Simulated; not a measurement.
The parent structure is SrHg in the CsCl type structure (space group Pm-3m, No. 221; a = 3.9188 Å). Axes: x, y, z lie along the cube axes.

All numbers come from PBEsol (plane waves to 420 eV, PAW, spin-orbit coupling left out).

Perturbation: an isotropic linear strain of +1.63 %; the atoms relax in the strained cell.

Question: Predict the stress tensor and what it implies for the stiffness.

Answer: Stress of the strained cell less that of the base (GPa, compression positive):
```
   -1.4     0.0     0.0
    0.0    -1.4     0.0
    0.0     0.0    -1.4
```

Then B = −ΔP/(ΔV/V₀) with ΔV/V₀ = 0.0497 gives secant stiffness values (nonlinear terms included at this strain): B ≈ 29 GPa.

As a check, the harmonic strain energy −½ V₀ Δσ:ε is 6.5 meV/atom; the computed energy rise is 6.9 meV/atom.

No phonon test of stability was made.

The program is a quantum-chemistry and plane-wave code.
